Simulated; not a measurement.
Stackings of AlN, each relaxed in full; most need not occur in nature. Hexagonality is the share of layers with hexagonal neighbours. Left out are stackings that lost their coordination; one stacking stands for each hexagonality.

Levels used, each named beside its values: PBE (plane waves to 420 eV, PAW); HSE06 (plane waves to 420 eV, PAW). Geometries and values that name no level are of the first. Spin–orbit coupling is left out; PBE gaps are too small against experiment. HSE06 ran on meshes of its own (6×6×6, 6×6×3); its edges and gaps are taken over the mesh and over extra points off it, mostly where PBE has its edges.

```csv
"polytype (h, c layers)",hexagonality (%),energy over the cubic stacking (meV/atom)
3C (c),0,0.0
7H (hcccchc),28.60,-5.7
18R (hccchc),33.30,withheld
10H (hcccccchhh),40.00,-7.8
9H (hcccchhhc),44.40,-8.9
12R (hcch),50.00,-10.1
7H (hcchhch),57.10,-11.6
10H (hcchchhhhc),60.00,-12.2
9R (hch),66.70,-13.8
24R (hcchhhhh),75.00,-15.5
15R (hchhh),80.00,-16.7
2H (hh),100.0,-21.4
```

### Question
Fit y = a + b x to the rows shown by least squares, with x the second column and y the third, and predict the withheld row.

### Answer
The fit gives a = 0.45 and b = -0.214, with a root-mean-square miss of 0.24 on the rows shown. At x = 33.30 it predicts -6.7; the run gives -6.7, a miss of 0.0.
